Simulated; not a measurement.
# GaN: thickness series

Start from GaN in the wurtzite structure (space group P6_3mc, No. 186; a = 3.2184 Å, c = 5.2432 Å). Axes: x lies along a and z along c of the hexagonal cell.

Free-standing slabs (4 atom(s) a layer) normal to the y axis with 15 Å of vacuum; in-plane cell held at bulk.

Level of theory: PBE/PAW, no spin-orbit coupling.

Question: Only one of these has a direct gap. Which?
A) 2 layers
B) 1 layer
C) 3 layers

Answer: B, 1 layer. Computed: 1 layer: direct at Γ; 2 layers: indirect, Γ–X (38 % along) → Γ; 3 layers: indirect, k = (0.100, 0, 0) in the run's primitive reciprocal basis → Γ

Gaps are Kohn–Sham eigenvalue differences; semilocal functionals usually give less than the measured gap. No phonon test of stability was made. Labels are those of the standard path for the cell's own space group.
